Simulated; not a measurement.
Consider Cl vacancy in LaCl3 (P6_3/m), charge state +1. The step: one Cl atom jumps into the vacancy from a nearby Cl site; the atom moves 2.64 Å along (0.16, 0.31, 0.39) of the unit cell; the moving atom starts with neighbours Cl at 3.28, Cl at 3.33, Cl at 3.36, Cl at 3.53, Cl at 3.57; La at 2.94, La at 2.95, La at 3.09 Å and ends with Cl at 3.28, Cl at 3.33, Cl at 3.36, Cl at 3.53, Cl at 3.57; La at 2.94, La at 2.95, La at 3.09 Å. A PBE band (plane-wave PAW, the Γ point alone, 64 host sites, 44 SCF runs with any check of the saddle's order, static, no finite-size correction) gives a forward barrier of 0.27 eV. The program found a first-order saddle point. The charge state is imposed; whether it is stable for some Fermi level was not computed. Forms of the defect that were not tried may lie lower.

Single points at the band's start and saddle point can refine it. Rough cost of one point, in units of the band's mean SCF on the same machine:

| Level | Cost of one point |
|---|---|
| PBE, a 2×2×2 k-point mesh shifted by half a step along c | about 8 |
| r2SCAN at 500 eV, the Γ point alone | about 4 |

**Question.** Which of these move the barrier by more than 0.1 eV, and how far does each move it?

**Answer.** Not one does. PBE, a 2×2×2 k-point mesh shifted by half a step along c: +0.01 eV; r2SCAN at 500 eV, the Γ point alone: +0.04 eV. Each functional is compared with PBE at the same k-points.

The program is a quantum-chemistry and plane-wave code.
